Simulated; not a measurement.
Consider this model of liquid or glassy (it is in mid-quench) La12Si12O42. The frame is taken from the quench, at a set temperature of 2175 K (mean kinetic temperature of the ramp that ends there 2363 K), run with the CHGNet potential and a short-range wall. O atoms were pushed apart under 1.9 Å during the dynamics, to hinder bonds among them. The volume is set by the preparation, not predicted. It is a model cell: composition and starting density were chosen by hand, and all elements were melted together. The stretch lasted under a few ps.

```xyz
66
Lattice="10.0342 0.0000 0.0000 0.0000 10.0342 0.0000 0.0000 0.0000 10.0342" Properties=species:S:1:pos:R:3 pbc="T T T"
La     0.1249     9.0089     1.7210
La     7.3360     9.6971     7.1168
La     0.0601     2.8997     1.5348
La     5.4253     0.9431     3.4261
La     0.7583     1.2856     7.9628
La     2.6717     6.4509     2.8446
La     9.0352     4.2619     4.4738
La     3.2084     8.1522     6.1157
La     3.4901     1.3974     0.2057
La     5.6672     4.1982     1.7313
La     2.1366     2.8409     4.5936
La     7.4540     5.0375     7.8658
Si     7.7521     1.5033     0.2591
Si     1.3903     9.6112     4.1937
Si     2.3387     8.2466     9.3726
Si     5.9806     7.7489     2.7458
Si     6.0140     6.8757     5.8361
Si     3.4823     5.5066     9.2021
Si     9.6973     7.7356     8.1628
Si     1.6223     5.4924     6.8661
Si     8.8837     0.7294     4.7545
Si     8.2186     6.2027     1.6549
Si     4.8170     4.2906     5.0577
Si     4.4062     1.9492     7.0044
O      1.6479     0.5248     2.8217
O      5.3285     6.4836     1.7977
O      8.8159     0.6319     1.2768
O      9.7307     6.6994     1.7525
O      4.8939     5.7211     5.8297
O      2.9100     1.9526     7.4678
O      1.7552     7.9668     3.8204
O      3.9460     2.0677     2.1996
O      4.9139     8.9841     2.3407
O      2.3974     4.7545     8.1437
O      6.2607     2.0329     1.3158
O      9.4749     1.7829     3.8635
O      5.3441     7.4159     4.3956
O      0.6275     4.4392     6.1578
O      5.9695     3.5774     4.2267
O      4.2861     3.4178     6.3842
O      2.9255     5.7724     0.7441
O      8.0606     4.8073     2.5504
O      9.1576     1.5459     6.4078
O      7.7754     5.6190     0.1125
O      3.5482     4.6267     3.9211
O      7.3764     6.1032     5.6977
O      9.6512     9.4649     8.2042
O      2.2561     9.1583     0.6512
O      2.3822     9.4628     8.2326
O      1.2895     2.1197    10.0049
O      2.4273     5.9514     5.5615
O      9.7571     9.2458     4.4719
O      0.7599     4.0399     3.1658
O      8.3050     2.9803     9.5220
O      1.7865     9.7182     5.8800
O      4.0330     1.0568     5.5174
O      4.9544     5.0476     8.9284
O      7.2584     0.2983     9.1297
O      7.7395     7.6539     2.5358
O      5.6736     1.8198     7.7192
O      0.8938     7.5577     9.4600
O      6.0196     7.9714     7.0308
O      7.3376     0.3172     4.8168
O      3.3918     7.2248     8.6772
O      8.3645     6.9698     7.9333
O      0.7665     6.9370     7.2435
```

Level of theory: PBE, scalar-relativistic without spin-orbit coupling (plane waves to 420 eV, PAW). Sampling: the zone centre alone; Fermi-Dirac width 0.1 eV; no spin polarisation.

Question: What static pressure (without the ions' kinetic part) does the frame have on this sampling and cutoff?

Answer: 3.03 GPa

Question: Which atoms bear the largest forces, and how large is the r.m.s. force component?

Answer: Si24 (8.19 eV/Å along [-0.64, -0.14, -0.75]), O60 (6.51 eV/Å along [0.82, -0.25, 0.52]), Si19 (6.00 eV/Å along [0.87, 0.35, 0.35]), O36 (5.88 eV/Å along [0.26, 0.78, -0.57]), Si21 (5.59 eV/Å along [0.00, -0.47, 0.88]), O40 (5.42 eV/Å along [0.11, 0.71, -0.70]), O31 (5.23 eV/Å along [-0.16, 0.95, 0.28]), O47 (4.89 eV/Å along [-0.33, -0.93, -0.14]). The r.m.s. component is 1.92 eV/Å.
